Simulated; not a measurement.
# Band edges of zincblende ZnS (F-43m) under uniaxial stress along [001]

Cell and atoms are relaxed with PBEsol to each stress (compression positive); bands and masses by PBE with spin-orbit coupling, rigid bands (plane waves, PAW). Strains are changes of length against the unloaded cell.

```yaml
crystal:
  lattice:
    - [0.00000, 2.67826, 2.67826]
    - [2.67826, 0.00000, 2.67826]
    - [2.67826, 2.67826, 0.00000]
  atoms:
    - { symbol: Zn, position: [0.00000, 0.00000, 0.00000] }
    - { symbol: S, position: [0.25000, 0.25000, 0.25000] }
```

| stress (GPa) | strain [001] (%) | strain [100] (%) | gap (eV) | mₑ* [001] | mₑ* [100] | mₕ* [001] | mₕ* [100] |
|---|---|---|---|---|---|---|---|
| -5.00 | 7.42 | -2.59 | 1.947 | 0.180 | 0.183 | 0.77 | 0.59 |
| -3.00 | 4.67 | -1.68 | 2.058 | 0.185 | 0.186 | 0.79 | 0.62 |
| -1.00 | 1.66 | -0.62 | 2.159 | 0.188 | 0.188 | 0.87 | 0.74 |
| 0 | 0 | 0 | 2.206 | 0.189 | 0.189 | 0.86 | 0.86 |
| 1.00 | -1.78 | 0.68 | 2.180 | 0.190 | 0.190 | 0.67 | 0.79 |
| 3.00 | -6.01 | 2.38 | 2.100 | 0.190 | 0.190 | 0.38 | 0.75 |
| 5.00 | -11.99 | 4.94 | 2.006 | 0.187 | 0.188 | 0.31 | 0.78 |

[001] is the direction of the load; [010] strains as [100]. Masses are conductivity masses at 300 K in electron masses.

Task: From the two loads next to zero, find the Young modulus and the ratio of transverse to axial strain.

Result: Between -1.00 and 1.00 GPa the strain along [001] changes by -3.44 % and that along [100] by 1.30 %. The modulus is 2.00/0.0344 = 58 GPa and the ratio of the strains 0.38 (PBEsol, atoms relaxed). Along [001] C₁₁ = E(1 − ν)/((1 + ν)(1 − 2ν)) and C₁₂ = C₁₁ν/(1 − ν), which gives C₁₁ ≈ 107 GPa and C₁₂ ≈ 65 GPa.

Task: Is the response still linear at the largest tension?

Result: The modulus predicts 8.60 % at -5.00 GPa; the table has 7.42 %, so the crystal is stiffer there.

Task: How fast does the gap move on either side of zero load?

Result: Under tension, (2.159 − 2.206) eV over -1.00 GPa = 47 meV/GPa, or about -2.8 eV per unit strain; under compression, (2.100 − 2.206) eV over 3.00 GPa = -35 meV/GPa, or about 1.8 eV per unit strain. The two slopes part by 82 meV/GPa; gaps are resolved to about 0.01 eV, which allows 13 meV/GPa, so they differ, even in sign: the gap has a turning point near zero load.

Task: Take the carrier density and the relaxation time as fixed, so that ρ ∝ m*. What gauge factor (Δρ/ρ)/ε follows for current along [001] at the loads next to zero?

Result: holes at 1.00 GPa: (0.67/0.86 − 1)/-0.0178 ≈ 12. These are means over a finite load; the small-strain gauge factor differs, most where the load has already emptied the upper valleys or bands. Carriers and loads whose mass moves by under 12 % aren't resolved and aren't listed. The change of shape, which adds a term of order 1 to 2, and that of the scattering between valleys or bands are left out.

Masses are those of dilute carriers in rigid bands with one relaxation time, without polarons. Third decimals of gaps are kept for the arithmetic. Every relaxation keeps the zincblende phase (space group I-4m2 under this load), so a transition, a distortion that breaks the symmetry or fracture can't show.
